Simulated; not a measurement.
Functionals compared on SiH3 on the 1x1 (10-10) surface of wurtzite GaN (cut with top plane Ga + N), one in a 2x1 cell, started at the site 'hollow Ga', in the program (plane waves, PAW). The structure was relaxed with PBE; the other rows are single points on it, each with its references at the same level. Cutoff 420 eV (500 eV for r2SCAN). The points keep PBE's geometry, so the relaxation of a polaron and the settling of charge on one site are left out.

Host crystal: wurtzite GaN, with a band gap (PBE, scalar-relativistic without spin-orbit coupling).

Slab: 36 atoms, 9.3 Å thick at the start under the adsorbate (thin: gaps and levels are the slab's own); k 3x4x1, smearing 0.01 eV, dipole-corrected; 16 atoms held, the rest relaxed; no symmetry held; spin-polarised, ending metallic with about 0.5 μB a cell (a fractional moment from partly filled bands, which hangs on the coarse k-mesh and the smearing and isn't a converged value); orders that need a larger cell were not tried, no spin-orbit, no U, no dispersion correction. At the end it is bonded to N. In PBE it is, or lies within 0.03 eV of, the lowest of the starts that converged. These notes are the PBE run's. r2SCAN: The program's check for a lower electronic state was not made. Adsorption energies are against SiH4(g) − ½ H2(g). A negative adsorption energy means that the adsorbate is more stable on the surface than in its reference.

```csv
functional,adsorption energy (eV),magnetic moment of the cell (μB),rough cost of the single point
PBE,-0.59,0.50,–
RPBE,-0.36,0.50,roughly 5 core-minutes
r2SCAN,-0.68,0.50,roughly 7 core-minutes
```

The program is a quantum-chemistry and plane-wave code.
